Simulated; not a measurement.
Step 5 of the relaxation of Co interstitial in CoSi (P2_13), charge 0: positions (Å) and forces (eV/Å). These are PBE, PAW (plane waves to 420 eV) values and carry that method's errors. 4×4×4 shifted k-points, no spin polarisation. The relaxation began from host sites. No random moves were made, so the site's symmetry is held. Other starts of this defect can end lower.

```
65
Lattice="8.8608 0.0000 0.0000 0.0000 8.8608 0.0000 0.0000 0.0000 8.8608" Properties=species:S:1:pos:R:3:forces:R:3 pbc="T T T"
Co     0.5114     0.5114     0.5114    0.0277    0.0277    0.0277
Co     1.5571     3.8984     2.9329   -0.0371    0.0897    0.1137
Co     2.9329     1.5571     3.8984    0.1137   -0.0371    0.0897
Co     3.8984     2.9329     1.5571    0.0897    0.1137   -0.0371
Si     0.4294     1.4722     3.1911   -0.3183   -0.0350    0.5853
Si     1.4722     3.1911     0.4294   -0.0350    0.5853   -0.3183
Si     3.1911     0.4294     1.4722    0.5853   -0.3183   -0.0350
Si     3.7433     3.7433     3.7433   -0.0639   -0.0639   -0.0639
Co     0.6349     0.6113     5.1858    0.0009    0.0200   -0.0137
Co     1.5680     3.8394     7.2123   -0.0218   -0.0367   -0.0872
Co     2.8884     1.5576     8.2517   -0.0582   -0.0509   -0.0848
Co     3.8060     2.8704     6.0221   -0.0472    0.0329   -0.0131
Si     0.6949     1.5220     7.3441    0.0584   -0.0252    0.0296
Si     1.5309     2.9214     5.1254    0.0378   -0.0173   -0.0976
Si     2.9346     0.7020     6.0037   -0.0144   -0.0452    0.0692
Si     3.7610     3.7503     8.1532    0.0403   -0.0545    0.0323
Co     0.6113     5.1858     0.6349    0.0200   -0.0137    0.0009
Co     1.5576     8.2517     2.8884   -0.0509   -0.0848   -0.0582
Co     2.8704     6.0221     3.8060    0.0329   -0.0131   -0.0472
Co     3.8394     7.2123     1.5680   -0.0367   -0.0872   -0.0218
Si     0.7020     6.0037     2.9346   -0.0452    0.0692   -0.0144
Si     1.5220     7.3441     0.6949   -0.0252    0.0296    0.0584
Si     2.9214     5.1254     1.5309   -0.0173   -0.0976    0.0378
Si     3.7503     8.1532     3.7610   -0.0545    0.0323    0.0403
Co     0.6344     5.1020     5.0823   -0.0126    0.0196    0.0022
Co     1.6157     8.2011     7.2893   -0.0040   -0.0211    0.0036
Co     2.8652     5.9961     8.2177    0.0430    0.0157   -0.0096
Co     3.8013     7.2824     6.0041   -0.0057   -0.0208   -0.0306
Si     0.6992     5.9837     7.3168   -0.0075    0.0674   -0.0402
Si     1.5278     7.3408     5.1391   -0.0144    0.0195   -0.0318
Si     2.9295     5.1428     5.9399    0.0089   -0.0062    0.0023
Si     3.7776     8.1341     8.1528   -0.0882    0.0915   -0.0611
Co     5.1858     0.6349     0.6113   -0.0137    0.0009    0.0200
Co     6.0221     3.8060     2.8704   -0.0131   -0.0472    0.0329
Co     7.2123     1.5680     3.8394   -0.0872   -0.0218   -0.0367
Co     8.2517     2.8884     1.5576   -0.0848   -0.0582   -0.0509
Si     5.1254     1.5309     2.9214   -0.0976    0.0378   -0.0173
Si     6.0037     2.9346     0.7020    0.0692   -0.0144   -0.0452
Si     7.3441     0.6949     1.5220    0.0296    0.0584   -0.0252
Si     8.1532     3.7610     3.7503    0.0323    0.0403   -0.0545
Co     5.0823     0.6344     5.1020    0.0022   -0.0126    0.0196
Co     6.0041     3.8013     7.2824   -0.0306   -0.0057   -0.0208
Co     7.2893     1.6157     8.2011    0.0036   -0.0040   -0.0211
Co     8.2177     2.8652     5.9961   -0.0096    0.0430    0.0157
Si     5.1391     1.5278     7.3408   -0.0318   -0.0144    0.0195
Si     5.9399     2.9295     5.1428    0.0023    0.0089   -0.0062
Si     7.3168     0.6992     5.9837   -0.0402   -0.0075    0.0674
Si     8.1528     3.7776     8.1341   -0.0611   -0.0882    0.0915
Co     5.1020     5.0823     0.6344    0.0196    0.0022   -0.0126
Co     5.9961     8.2177     2.8652    0.0157   -0.0096    0.0430
Co     7.2824     6.0041     3.8013   -0.0208   -0.0306   -0.0057
Co     8.2011     7.2893     1.6157   -0.0211    0.0036   -0.0040
Si     5.1428     5.9399     2.9295   -0.0062    0.0023    0.0089
Si     5.9837     7.3168     0.6992    0.0674   -0.0402   -0.0075
Si     7.3408     5.1391     1.5278    0.0195   -0.0318   -0.0144
Si     8.1341     8.1528     3.7776    0.0915   -0.0611   -0.0882
Co     5.0810     5.0810     5.0810   -0.0197   -0.0197   -0.0197
Co     5.9923     8.1984     7.2847    0.0230   -0.0112    0.0353
Co     7.2847     5.9923     8.1984    0.0353    0.0230   -0.0112
Co     8.1984     7.2847     5.9923   -0.0112    0.0353    0.0230
Si     5.1249     5.9458     7.3387    0.0063   -0.0126   -0.0083
Si     5.9458     7.3387     5.1249   -0.0126   -0.0083    0.0063
Si     7.3387     5.1249     5.9458   -0.0083    0.0063   -0.0126
Si     8.1232     8.1232     8.1232   -0.0028   -0.0028   -0.0028
Co     1.8290     1.8290     1.8290    0.0542    0.0542    0.0542
```

The cell's energy here lies 0.075 eV above the relaxed end, reached after 8 steps.
